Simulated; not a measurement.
Convergence study of the k-point mesh for CdI2 (P3m1, 3 atoms in the cell)

```
CELL_PARAMETERS angstrom
      2.13060    -3.69031     0.00000
      2.13060     3.69031     0.00000
      0.00000     0.00000     6.89430
ATOMIC_POSITIONS crystal
  Cd 0.00000 0.00000 0.00725
  I  0.33333 0.66667 0.24900
  I  0.66667 0.33333 0.75100
```

Computed with PBE (plane waves, PAW).

Base settings: basis.ecutwfc = 420 eV; kpoints.mp_grid.grid = 7 7 4; hamiltonian.xc = pbe; hamiltonian.pseudopotentials = {kind: paw} (the program's default PAW files); scf.occupations.method = fermi_dirac; scf.occupations.width = 0.01 eV.

The second cell is the first with its lattice scaled by 0.98.

Only quantities that move along the ladder and can be compared are tabulated.

The count of work is k-points × plane waves × bands × iterations; it is no time. Core times come from one kind of shared machine, to one figure; runs under 30 s give none.

The starting cell has typed, rounded lattice constants, without a prior relaxation at this level. Its lattice was rescaled by up to half a per cent. One atom was moved a little off its site on purpose. Spin-orbit coupling is off. The program's pressure includes its estimate of the finite-basis (Pulay) stress.

```csv
kpoints.mp_grid.grid,free energy less the last step's (meV/atom),energy of the compressed cell less the first (meV/atom),pressure (GPa),largest difference of a force vector from the last step's (eV/Å),gap on the mesh (eV),count of work / last,core time / last (rough)
2 2 1,256.31,62.00,3.37,0.301,2.480,0.0051,–
3 3 2,44.24,42.26,1.95,0.006,2.420,0.013,–
4 4 2,7.87,36.06,1.53,0.002,2.359,0.021,–
4 4 3,8.51,36.37,1.55,0.005,2.391,0.023,–
5 5 3,2.08,34.90,1.45,0.004,2.405,0.031,–
6 6 3,0.75,34.56,1.43,0.003,2.396,0.044,–
6 6 4,0.43,34.45,1.42,0.001,2.363,0.062,–
7 7 4,0.12,34.36,1.42,0.000,2.392,0.072,–
8 8 4,0.04,34.33,1.41,0.000,2.353,0.090,–
9 9 5,0.01,34.33,1.41,0.000,2.332,0.13,–
10 10 5,0.00,34.33,1.41,0.000,2.350,0.15,–
11 11 6,0.00,34.33,1.41,0.000,2.330,0.22,–
12 12 6,0.00,34.33,1.41,0.000,2.351,0.26,–
13 13 7,0.00,34.33,1.41,0.000,2.339,0.32,–
14 14 8,0.00,34.33,1.41,0.000,2.342,0.43,0.4
16 16 9,0.00,34.33,1.41,0.000,2.328,0.60,0.3
17 17 10,0.00,34.33,1.41,0.000,2.327,0.75,0.7
19 19 11,0.00,34.33,1.41,0.000,2.327,1.0,1
```

Coarsest kpoints.mp_grid.grid that holds the forces within 0.02 eV/Å of the last step, with all finer ones: 3 3 2, at 0.013 of the last step's count of work; the step before is off by 0.30 eV/Å.

Coarsest kpoints.mp_grid.grid that holds the free energy within 1 meV/atom of the last step, with all finer ones: 6 6 3, at 0.044 of the last step's count of work; the step before is off by 2.1 meV/atom.

The energy difference between the two cells stays within 1 meV/atom of the last step's from 5 5 3 on, the total only from 6 6 3 on: much of the error is common to both cells and cancels.

Two neighbours can agree and both be off: 4 4 2 and 4 4 3 differ by 0.64 meV/atom in the free energy, yet lie 7.87 and 8.51 meV/atom from the last step.

The gap on the mesh jumps up and down from mesh to mesh; it is no smooth measure of convergence.

Keys are those of the program.
